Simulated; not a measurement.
Data:

End structure of the (110) surface of TaP in its 1x1 cell (cut with top plane P + Ta, bottom plane P + Ta), outermost plane spacing 1.18 Å in the ideal cut:

```
CELL_PARAMETERS angstrom
      4.71907     0.00000     0.00000
      2.35954     5.70368     0.00000
      0.00000     0.00000    27.00000
ATOMIC_POSITIONS crystal
  P  0.81284 0.83155 0.29867
  Ta 0.23249 0.99265 0.31212
  P  0.33690 0.34321 0.34091
  Ta 0.75817 0.50348 0.34980
  P  0.34456 0.83057 0.39317
  Ta 0.75239 0.00132 0.38917
  P  0.83791 0.32931 0.43459
  Ta 0.25516 0.49452 0.43322
  P  0.83679 0.83371 0.47805
  Ta 0.25279 0.99968 0.47889
  P  0.33679 0.33371 0.52195
  Ta 0.75279 0.49968 0.52111
  P  0.33791 0.82931 0.56541
  Ta 0.75516 0.99452 0.56678
  P  0.84456 0.33057 0.60683
  Ta 0.25239 0.50132 0.61083
  P  0.83690 0.84321 0.65909
  Ta 0.25817 0.00348 0.65020
  P  0.31284 0.33155 0.70133
  Ta 0.73249 0.49265 0.68788
```

Set-up: 20 atoms, P10Ta10, 10.6 Å thick at the start; mesh 9x7x1; 0.1 eV smearing; dipole correction on; all atoms relaxed; start symmetry kept, larger cells not searched; no spin, no spin-orbit, no U.

Problem. Estimate the work function of the top face that PBE run with an electronic-structure code returns for this input.

Solution. 4.02 eV

Problem. What surface energy (mean of both faces) does PBE give?

Solution. 2.34 J/m²
